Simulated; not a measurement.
## PbS (model structure, started from the zincblende type, F-43m, No. 216, 2 atoms in the cell)

Method: PBE0 form with 50 % exact exchange (PAW).

Run with plane-wave cutoff 460 eV, 6×6×6 k mesh, Fermi–Dirac smearing 0.01 eV, scalar-relativistic PAW data made under PBE.

Cell (relaxed with PBEsol):

```cif
data_Pb4S4
_chemical_formula_sum 'S4 Pb4'
_space_group_name_H-M_alt 'F-43m'
_space_group_IT_number 216
_space_group_name_Hall 'F -4 2 3'
_cell_length_a 6.54301
_cell_length_b 6.54301
_cell_length_c 6.54301
_cell_angle_alpha 90.000
_cell_angle_beta 90.000
_cell_angle_gamma 90.000
loop_
_atom_site_label
_atom_site_type_symbol
_atom_site_symmetry_multiplicity
_atom_site_Wyckoff_symbol
_atom_site_fract_x
_atom_site_fract_y
_atom_site_fract_z
_atom_site_occupancy
S1 S 4 c 0.25000 0.25000 0.25000 1
Pb1 Pb 4 a 0.00000 0.00000 0.00000 1
```
(The calculation used a cell of 2 atoms; values per cell refer to that cell.)

band gap: 3.08 eV
smallest direct gap on the k points sampled: 3.73 eV
direct gap at Γ: 7.64 eV

Note: the relaxation could raise the start's symmetry but not lower it, so the cell can be a saddle point; cell and atoms aren't relaxed at this level (pressure 0.7 GPa).

Spin–orbit coupling is not included; with these elements it can move the gap by several tenths of an eV or more.

A model structure was made by putting elements into a prototype or built by hand; it is no filed structure, need not be a known phase, and can be a saddle point held by its symmetry.
